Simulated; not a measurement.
The parent structure is InAgTe2 in the chalcopyrite structure (space group I-42d, No. 122; a = 6.4319 Å, c = 12.7658 Å). Axes: x, y, z lie along a, b, c of the conventional cell.

Structures relaxed with PBEsol, scalar-relativistic without spin-orbit coupling.

Base:

Simulated powder pattern, Cu Kα1, λ = 1.54056 Å (kinematic, ideal powder, no thermal factors, no anomalous dispersion; the 10 strongest lines at most, above 2 %, up to 2θ = 90°):

```csv
2θ (°),I/Imax (%),hkl
24.01,100,(112)
39.60,26,(220)
39.76,52,(204)
46.84,32,(312)
47.12,16,(116)
57.24,8.7,(400)
63.19,13,(316)
71.95,17,(424)
72.27,8.6,(228)
76.99,7.1,(512)
```

It is then changed as follows: biaxial strain −1.50 %, plane normal [001], relaxed out of plane (Cartesian); in-plane vectors clamped, the third vector and the atoms free.

Task: Predict the new powder pattern.

Result: 
Simulated powder pattern, Cu Kα1, λ = 1.54056 Å (kinematic, ideal powder, no thermal factors, no anomalous dispersion; the 10 strongest lines at most, above 2 %, up to 2θ = 90°):

```csv
2θ (°),I/Imax (%),hkl
24.09,100,(112)
39.65,53,(204)
40.23,25,(220)
46.43,17,(116)
47.44,31,(312)
58.20,8.3,(400)
63.08,13,(316)
71.57,8.9,(228)
72.73,17,(424)
78.27,6.8,(512)
```

The indices refer to the base's conventional cell; one index is shown for lines that coincide.

Whether these cells are dynamically stable was not tested.
